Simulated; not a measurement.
The parent structure is MgO in the rock salt structure (space group Fm-3m, No. 225; a = 4.2537 Å). Axes: x, y, z lie along the cube axes.

Level of theory: PBE/PAW, no spin-orbit coupling.

The change: tensor shear ε_xy = +1.14 % (engineering shear γ = 0.0228); the atoms relax in the strained cell.

### Question
Predict the stress tensor and what it implies for the stiffness.

### Answer
Stress of the strained cell less that of the base (GPa, compression positive):
```
   0.06   -3.23    0.00
  -3.23    0.06    0.00
   0.00    0.00   -0.05
```

Then −Δσ/γ with γ = 2ε = 0.0228 gives relaxed-ion elastic constants: C66 ≈ 141 GPa.

No phonon test of stability was made.
